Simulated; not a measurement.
## Fault energy of cubic Pd on sliding a {111} slip plane along <110>

Cell of 9 layers at fixed height, atoms free along the normal alone. Materials are held in the type named, stable or not.

Level of theory: PBE (plane waves to 420 eV, PAW). Spin–orbit coupling is left out.

| slide (a/2<110>) | γ (mJ/m²) |
|---|---|
| 0.1 | 70 |
| 0.2 | … |
| 0.3 | 380 |
| 0.4 | 475 |

Q: Fill in the missing entries.

A: 
- 0.2, γ (mJ/m²): 230
